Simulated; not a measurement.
**Response to strain in HfC**

The parent structure is HfC in the rock salt structure (space group Fm-3m, No. 225; relaxed with 0.1 eV smearing).

```
HfC
1.0
    0.00000     2.32565     2.32565
    2.32565     0.00000     2.32565
    2.32565     2.32565     0.00000
Hf C
1 1
Direct
  0.00000   0.00000   0.00000
  0.50000   0.50000   0.50000
```

Cartesian axes are those of the cell as printed.

Strains are applied to the cell and any free atomic positions relax.

Calculations: PBE, scalar-relativistic without spin-orbit coupling.

Notes on the quantities. energy relative to the base: free energy F; pressure: mean of the normal stresses, compression positive.

```
case                            energy relative to the base  pressure  volume per atom
------------------------------  ---------------------------  --------  ---------------
base                                             0 meV/atom   0.0 GPa         12.58 Å³
uniaxial strain ε_zz = −2.50 %                 +13 meV/atom   6.5 GPa         12.26 Å³
uniaxial strain ε_zz = −2.00 %                +8.4 meV/atom   5.1 GPa         12.33 Å³
uniaxial strain ε_zz = −1.50 %                +4.7 meV/atom   3.8 GPa         12.39 Å³
uniaxial strain ε_zz = −0.50 %                +0.5 meV/atom   1.2 GPa         12.52 Å³
uniaxial strain ε_zz = +1.00 %                            …         …         12.70 Å³
uniaxial strain ε_zz = +1.50 %                +4.2 meV/atom  -3.3 GPa         12.77 Å³
uniaxial strain ε_zz = +2.00 %                +7.3 meV/atom  -4.3 GPa         12.83 Å³
uniaxial strain ε_zz = +2.50 %                 +11 meV/atom  -5.2 GPa         12.89 Å³
uniaxial strain ε_zz = +3.00 %                 +16 meV/atom  -6.1 GPa         12.96 Å³
```

Task: What belongs in the blanks?

Result: 
- uniaxial strain ε_zz = +1.00 %, energy relative to the base: +1.9 meV/atom
- uniaxial strain ε_zz = +1.00 %, pressure: -2.2 GPa

Whether these cells are dynamically stable was not tested. The final runs are not spin-polarised.
